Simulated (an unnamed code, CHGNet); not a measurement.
For GaP (model structure, started from the NiAs type, P6₃/mmc, No. 194, 4 atoms in the cell), the machine-learned potential CHGNet-r²SCAN (trained on r²SCAN data) gives:

- lattice parameter a = 3.679 Å
- c axis length = 6.131 Å

Q: What does r²SCAN+rVV10 in the unnamed code (PAW) give for the same quantities?

A: 
- lattice constant a: 3.583 Å (falls by 2.6 %)
- lattice parameter c: 6.030 Å (decreases by 1.6 %)

Changes are worked out from the printed values.

Unless a cell is named, each level is at its own relaxed cell (CHGNet-r²SCAN 17.96, r²SCAN+rVV10 16.76 Å³/atom).

The unnamed code's density-functional and Hartree–Fock values are scalar-relativistic unless marked +SOC, with PAW data made under PBE.

A model structure was made by putting elements into a prototype or built by hand; it is no filed structure, need not be a known phase, and can be a saddle point held by its symmetry.

The unnamed code is a program for electronic structure.
